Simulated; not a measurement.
## GaSe, response to strain

Take GaSe (space group R3m, No. 160; a cell from a computed database, its experimental status unchecked; layered, stacked along the Cartesian z axis) as the base.

```
GaSe
1.0
    1.88599     1.08888     7.93155
   -1.88599     1.08888     7.93155
    0.00000    -2.17775     7.93155
Ga Se
2 2
Direct
  0.05153   0.05153   0.05153
  0.94884   0.94884   0.94884
  0.76761   0.76761   0.76761
  0.56600   0.56600   0.56600
```

Cartesian axes are those of the cell as printed.

Strains are applied to the cell and any free atomic positions relax; under biaxial strain the out-of-plane vector relaxes too; under stress the whole cell relaxes.

Level of theory: PBE-D3(BJ) (PAW; 420 eV plane waves; no spin-orbit coupling), earlier PAW set.

Notes on the quantities. energy relative to the base: free energy F.

| variant | space group | hole mass | energy relative to the base |
|---|---|---|---|
| base | R3m (No. 160) | 0.078 mₑ along k, 1.4 mₑ across (at T) | 0 meV/atom |
| biaxial strain −1.49 %, plane normal [001], relaxed out of plane | R3m (No. 160) | 0.094 mₑ along k, 1.8 mₑ across (at T) | +4.0 meV/atom |
| biaxial strain +1.46 %, plane normal [001], relaxed out of plane | R3m (No. 160) | 0.056 mₑ along k, 1.2 mₑ across (at T) | +3.4 meV/atom |
| isotropic strain −1.21 % | R3m (No. 160) | 0.081 mₑ along k, 1.4 mₑ across (at T) | +3.8 meV/atom |
| isotropic strain +3.70 % | R3m (No. 160) | – | +28 meV/atom |
| uniaxial strain ε_xx = −0.64 % | Cm (No. 8) | 1.4 mₑ along x, 1.4 mₑ along y, 0.081 mₑ along z (at T) | +0.3 meV/atom |
| uniaxial strain ε_yy = −0.83 % | Cm (No. 8) | 1.4 mₑ along x, 1.5 mₑ along y, 0.082 mₑ along z (at T) | +0.5 meV/atom |
| uniaxial strain ε_yy = −0.44 % | Cm (No. 8) | 0.080 mₑ along k, 1.4 mₑ across (at T) | +0.1 meV/atom |
| uniaxial strain ε_yy = +0.33 % | Cm (No. 8) | 0.077 mₑ along k, 1.3 mₑ across (at T) | +0.1 meV/atom |
| uniaxial stress, 8 GPa tension along x | Cm (No. 8) | – | +121 meV/atom |

A case with no gap was solved on a k-mesh chosen for an insulator, which is coarse for it. The levels and masses belong to the bands next to the band gap. Masses are band curvatures over ±0.01 Å⁻¹ around the edge. Along k means along the line from Γ to the band edge. Stability under load was not tested beyond the relaxation. All final runs are without spin polarisation. Under uniaxial stress, 8 GPa tension along x atoms moved by over 0.3 Å (layers or molecules slid or turned), so the response is not a plain elastic one. Under uniaxial stress, 8 GPa tension along x the cell changed shape so far that it is another structure.
